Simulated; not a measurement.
InAs: alloy series

Base system: InAs in the zinc blende structure (space group F-43m, No. 216; a = 6.0869 Å).

The other end (x = 1) is AgAs in the zinc blende structure (space group F-43m, No. 216; a hypothetical phase, not in the database extracts checked): 23.91 Å³/atom, gap zero; this end may not be an ambient phase.

Ag replaces a fraction x of In; each row is one arrangement (x, atoms in the cell, starting space group or random), fully relaxed.

Method: Kohn–Sham DFT with the PBEsol functional, run with PAW and 420 eV plane waves, no spin-orbit coupling.

Notes on the quantities. mixing energy: to 0.01 eV only: unlike meshes or grids; against an end that may be hypothetical; deviation of the volume from the linear: Vegard-type) interpolation.

| case | mixing energy | shortest interatomic distance | deviation of the volume from the linear |
|---|---|---|---|
| base | – | 2.636 Å | – |
| x(Ag) = 0.25, 8 atoms, I-42m | +0.03 eV/atom | 2.521 Å | +0.1 % |
| x(Ag) = 0.667, 6 atoms, P3m1 | +0.02 eV/atom | 2.487 Å | -0.9 % |
| x(Ag) = 0.75, 8 atoms, Amm2 | +0.03 eV/atom | 2.490 Å | -0.4 % |
| x(Ag) = 0.75, 8 atoms, Pmm2 | -0.17 eV/atom | 2.447 Å | -8.9 % |

These are small ordered cells, not random alloys; other orderings at the same x differ. No phonon test of stability was made. The final runs are not spin-polarised. The zero or small gap of InAs can change with the level of theory.
